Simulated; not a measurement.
Base system: CuAu (space group P4/mmm, No. 123; relaxed with 0.1 eV smearing).

```
CuAu
1.0
    2.86941     0.00000     0.00000
    0.00000     2.86941     0.00000
    0.00000     0.00000     3.64523
Cu Au
1 1
Cartesian
  0.00000   0.00000   0.00000
  1.43470   1.43470   1.82261
```

Cartesian axes are those of the cell as printed.

All numbers come from PBE (plane waves to 420 eV, PAW, spin-orbit coupling left out).

One thing is altered: uniaxial strain ε_xx = −2.00 %, all other strain components held at zero, atoms relaxed at fixed cell.

Task: Predict the stress tensor and what it implies for the stiffness.

Result: Stress of the strained cell less that of the base (GPa, compression positive):
```
    3.8     0.0     0.0
    0.0     2.6     0.0
    0.0     0.0     2.8
```

Then −Δσ_ii/ε with ε = -0.0200 gives secant stiffness values (nonlinear terms included at this strain): C11 ≈ 192 GPa, C12 ≈ 129 GPa and C13 ≈ 138 GPa.

Stability against distortions was not tested. All final runs are without spin polarisation.

The program is a quantum-chemistry and plane-wave code.
